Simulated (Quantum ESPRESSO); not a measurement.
Input and output of a self-consistent single point for AlInSb2 (P-4m2, 4 atoms in the cell) (Quantum ESPRESSO)

Method of the run: PBEsol, PseudoDojo standard norm-conserving (PBESOL) pseudopotentials (plane waves; Quantum ESPRESSO 7.5).

This input was run:

```fortran
&CONTROL
    calculation = 'scf'
    outdir = './work'
    pseudo_dir = './'
    tprnfor = .true.
    tstress = .true.
/
&SYSTEM
    ibrav = 6
    celldm(1) = 8.3536344894
    celldm(3) = 1.408916938673
    nat = 4
    ntyp = 3
    ecutwfc = 80
    occupations = 'smearing'
    smearing = 'fermi-dirac'
    degauss = 0.00147
/
&ELECTRONS
    conv_thr = 1.0e-11
/
ATOMIC_SPECIES
Al    26.9815  Al.upf
In   114.8180  In.upf
Sb   121.7600  Sb.upf
ATOMIC_POSITIONS {crystal}
Al    0.0000000000    0.0000000000    0.0000000000
In    0.5000000000    0.5000000000    0.5000000000
Sb    0.0000000000    0.5000000000    0.2333700000
Sb    0.5000000000    0.0000000000    0.7666300000
K_POINTS {automatic}
4 4 3  0 0 0
```

Output, abridged:

```
     G-vector sticks info
     --------------------
     sticks:   dense  smooth     PW     G-vecs:    dense   smooth      PW
     Sum        1781    1781    497                79415    79415   11907

     bravais-lattice index     =            6
     lattice parameter (alat)  =       8.3536  a.u.
     unit-cell volume          =     821.3189 (a.u.)^3
     number of atoms/cell      =            4
     number of atomic types    =            3
     number of electrons       =        46.00
     number of Kohn-Sham states=           28
     kinetic-energy cutoff     =      80.0000  Ry
     charge density cutoff     =     320.0000  Ry
     scf convergence threshold =      1.0E-11
     mixing beta               =       0.7000
     number of iterations used =            8  plain     mixing
     Exchange-correlation= PBESOL
                           (   1   4  10   8   0   0   0)

     crystal axes: (cart. coord. in units of alat)
               a(1) = (   1.000000   0.000000   0.000000 )
               a(2) = (   0.000000   1.000000   0.000000 )
               a(3) = (   0.000000   0.000000   1.408917 )

     reciprocal axes: (cart. coord. in units 2 pi/alat)
               b(1) = (  1.000000  0.000000  0.000000 )
               b(2) = (  0.000000  1.000000  0.000000 )
               b(3) = (  0.000000  0.000000  0.709765 )

     ./Al.upf
     Pseudo is Norm-conserving + core correction, Zval =  3.0
     Using radial grid of 1876 points,  6 beta functions with:

     ./In.upf
     Pseudo is Norm-conserving + core correction, Zval = 13.0
     Using radial grid of 1940 points,  6 beta functions with:

     ./Sb.upf
     Pseudo is Norm-conserving + core correction, Zval = 15.0
     Using radial grid of 1426 points,  8 beta functions with:

     atomic species   valence    mass     pseudopotential
     Al                3.00    26.98150     Al( 1.00)
     In               13.00   114.81800     In( 1.00)
     Sb               15.00   121.76000     Sb( 1.00)

      8 Sym. Ops. (no inversion) found

   Cartesian axes

     site n.     atom                  positions (alat units)
         1        Al     tau(   1) = (   0.0000000   0.0000000   0.0000000  )
         2        In     tau(   2) = (   0.5000000   0.5000000   0.7044585  )
         3        Sb     tau(   3) = (   0.0000000   0.5000000   0.3287989  )
         4        Sb     tau(   4) = (   0.5000000   0.0000000   1.0801180  )

     number of k points=    12  Fermi-Dirac smearing, width (Ry)=  0.0015
                       cart. coord. in units 2pi/alat
        k(    1) = (   0.0000000   0.0000000   0.0000000), wk =   0.0416667
        k(    2) = (   0.0000000   0.0000000   0.2365883), wk =   0.0833333
        k(    3) = (   0.0000000   0.2500000   0.0000000), wk =   0.1666667
   [... 9 lines left out ...]

     Dense  grid:    79415 G-vectors     FFT dimensions: (  48,  48,  72)

     Initial potential from superposition of free atoms

     starting charge      45.9931, renormalised to      46.0000

     Self-consistent Calculation

     iteration #  1     ecut=    80.00 Ry     beta= 0.70
     Davidson diagonalization with overlap
     ethr =  1.00E-02,  avg # of iterations =  3.9

     Threshold (ethr) on eigenvalues was too large:
     Diagonalizing with lowered threshold

     Davidson diagonalization with overlap
     ethr =  1.43E-04,  avg # of iterations =  4.8

     total energy              =    -500.28852140 Ry
     estimated scf accuracy    <       0.07617999 Ry

     iteration #  2     ecut=    80.00 Ry     beta= 0.70
     Davidson diagonalization with overlap
     ethr =  1.66E-04,  avg # of iterations =  2.0

     total energy              =    -500.29490417 Ry
     estimated scf accuracy    <       0.01847181 Ry

     iteration #  3     ecut=    80.00 Ry     beta= 0.70
     Davidson diagonalization with overlap
     ethr =  4.02E-05,  avg # of iterations =  3.9

     total energy              =    -500.29955682 Ry
     estimated scf accuracy    <       0.00710325 Ry

   [... 6 blocks of this kind left out ...]

     iteration # 10     ecut=    80.00 Ry     beta= 0.70
     Davidson diagonalization with overlap
     ethr =  2.10E-12,  avg # of iterations =  2.6

     total energy              =    -500.30122900 Ry
     estimated scf accuracy    <          1.5E-10 Ry

     iteration # 11     ecut=    80.00 Ry     beta= 0.70
     Davidson diagonalization with overlap
     ethr =  3.23E-13,  avg # of iterations =  2.5

     End of self-consistent calculation

          k = 0.0000 0.0000 0.0000 (  9933 PWs)   bands (ev):

   -21.0241 -21.0241 -21.0171 -21.0144 -21.0131 -21.0131 -21.0041 -21.0025
   -20.9921 -20.9892  -7.1687  -7.0998  -7.0998  -7.0454  -7.0194  -3.5371
    -1.4326   1.5585   5.0162   5.0162   7.2336   7.4424   7.4424   8.1994
     8.6784   8.7141  10.4603  10.4603

          k = 0.0000 0.0000 0.2366 (  9890 PWs)   bands (ev):

   -21.0238 -21.0238 -21.0165 -21.0151 -21.0134 -21.0134 -21.0038 -21.0027
   -20.9915 -20.9898  -7.1703  -7.1003  -7.1003  -7.0442  -7.0194  -3.1854
    -2.2327   2.8019   5.1794   5.3798   5.3798   6.5656   6.5656   8.5642
     9.1969   9.8611  10.3129  11.8149

   [... 10 blocks of this kind left out ...]

     the Fermi energy is     7.8279 ev

!    total energy              =    -500.30122900 Ry
     estimated scf accuracy    <          1.3E-12 Ry
     smearing contrib. (-TS)   =      -0.00000000 Ry
     internal energy E=F+TS    =    -500.30122900 Ry

     The total energy is F=E-TS. E is the sum of the following terms:
     one-electron contribution =    -244.57703512 Ry
     hartree contribution      =     146.25654235 Ry
     xc contribution           =    -131.67090537 Ry
     ewald contribution        =    -270.30983086 Ry

     convergence has been achieved in  11 iterations

     Forces acting on atoms (cartesian axes, Ry/au):

     atom    1 type  1   force =     0.00000000    0.00000000    0.00000000
     atom    2 type  2   force =     0.00000000    0.00000000    0.00000000
     atom    3 type  3   force =     0.00000000    0.00000000   -0.00263394
     atom    4 type  3   force =     0.00000000    0.00000000    0.00263394

     Total force =     0.003725     Total SCF correction =     0.000011

          total   stress  (Ry/bohr**3)                   (kbar)     P=       22.23
   0.00016656   0.00000000   0.00000000           24.50        0.00        0.00
   0.00000000   0.00016656   0.00000000            0.00       24.50        0.00
   0.00000000   0.00000000   0.00012027            0.00        0.00       17.69

   JOB DONE.
```

The run converged in 11 iterations.

The starting cell comes from a database of computed structures (which also holds hypothetical and non-ambient phases and stackings), without a prior relaxation at this level. Its lattice was rescaled by a random factor within 2.5 % of one.

Cost on one core of a shared machine: roughly 2 min.
